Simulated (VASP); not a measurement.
# NbN: stress against strain

NbN (rock salt, Fm-3m, 10.783 Å³/atom and stress up to 0.13 GPa in the relaxed cell, cube axes along x, y and z) under a strain ε along a cube axis (axis z), the other axes held. PBE in VASP (plane waves, PAW), 600 eV, 18×18×18 Γ-centred mesh, Methfessel-Paxton smearing 0.10 eV; ions are relaxed, or left where forces stay under 0.02 eV/Å, within the symmetry of each cell. Stress is positive for a compressed cell.

Here s stands for strain and y for stress zz.

```
strain (%)  stress zz (GPa)
----------  ---------------
-1.50                 10.33
-1.00                  6.58
-0.50                  3.12
0.00                  -0.13
0.50                  -3.16
1.00                  -6.04
1.50                  -8.79
3.00                      ?
```

**Question.** Fit y against s with a straight line, and predict the withheld value at s = 3.00.

**Answer.** Means: s 0, y 0.273. About the means, the sum of products is -44.440 and the sum of squares of s is 7.0000; the slope is their ratio. Least squares gives y = 0.273 - 6.3486·s. Residuals (row less fit): 0.534, -0.042, -0.327, -0.403, -0.259, 0.036, 0.460; standard error 0.409 (degrees of freedom: 5). The slope gives the elastic constant C11 = about 630 GPa. At the withheld row, y = 0.273 - 6.3486 × 3.0 = -18.773 GPa. The calculation gives -16.08 GPa, 2.693 GPa above the prediction (10.2 % of the range of y in the table). The row lies outside the fitted rows, so this is an extrapolation. From the scatter of the fitted rows alone, a prediction at this place has a standard error of 0.637 GPa, so the miss is 4.2 times that.

A polynomial of degree 2 through the 12 other runs of the series gives -15.56 there, so most of the miss is curvature that the fit leaves out. In a metal these values are sensitive to mesh and smearing; energies are taken to zero smearing, stresses follow the free energy. The runs aren't spin-polarised. NbN is here the cubic δ form, which competes with hexagonal ones. For NbN: vASP warned that the highest band is occupied, so more bands are needed. Rows are the converged runs of the series near zero and its far end, less any whose ions stayed unrelaxed beside relaxed ones; series whose fitted rows scatter by over a few per cent of the range, as at a crossing or softening among them, aren't shown in this form. Most that stay on the fit to the last digits aren't either.
